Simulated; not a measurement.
Results of PBE0 (PAW) for TlF (Pbcm, No. 57).

Numerical settings: plane-wave cutoff 500 eV, 4×4×4 k mesh, gaussian smearing 0.02 eV, scalar-relativistic PAW data made under PBE.

Cell (relaxed with r²SCAN):

```xyz
8
Lattice="5.0295 0.0000 0.0000 0.0000 5.5980 0.0000 0.0000 0.0000 6.2205" Properties=species:S:1:pos:R:3 pbc="T T T"
Tl     1.2574     2.8463     1.5710
Tl     3.7721     5.5507     1.5710
Tl     1.2574     0.0473     4.6495
Tl     3.7721     2.7517     4.6495
F      1.2574     3.2515     5.3886
F      3.7721     5.1455     5.3886
F      1.2574     0.4525     0.8320
F      3.7721     2.3465     0.8320
```

### Question
Estimate the band gap that the calculation returns.

### Answer

* **band gap**: 4.70 eV (on the SCF k mesh)

Note: cell and atoms aren't relaxed at this level (pressure 1.2 GPa); the cell has widely spaced layers and the level no dispersion term, so their spacing and the moduli can rest on weak binding.

Spin–orbit coupling is not included; with these elements it can move the gap by several tenths of an eV or more.

The computed numbers hold no vibrational or temperature effects.
